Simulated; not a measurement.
Consider Ti in the hcp (Mg type) structure (space group P6_3/mmc, No. 194; relaxed with 0.1 eV smearing).

```
Ti
1.0
    2.93950     0.00000     0.00000
   -1.46975     2.54568     0.00000
    0.00000     0.00000     4.65386
Ti
2
Cartesian
  0.00000   1.69712   3.49040
  1.46975   0.84856   1.16347
```

Cartesian axes are those of the cell as printed.

Method: PBE, no SOC, earlier PAW set.

Now apply this change: uniaxial strain ε_xx = +4.31 %, all other strain components held at zero, atoms relaxed at fixed cell.

**Question.** Predict the stress tensor and what it implies for the stiffness.

**Answer.** Stress of the strained cell less that of the base (GPa, compression positive):
```
   -5.9     0.0     0.0
    0.0    -3.8     0.0
    0.0     0.0    -3.3
```

Then −Δσ_ii/ε with ε = 0.0431 gives secant stiffness values (nonlinear terms included at this strain): C11 ≈ 137 GPa, C12 ≈ 87 GPa and C13 ≈ 76 GPa.

As a check, the harmonic strain energy −½ V₀ Δσ:ε is 14 meV/atom; the computed energy rise is 15 meV/atom.

Whether these cells are dynamically stable was not tested. The final runs are not spin-polarised.
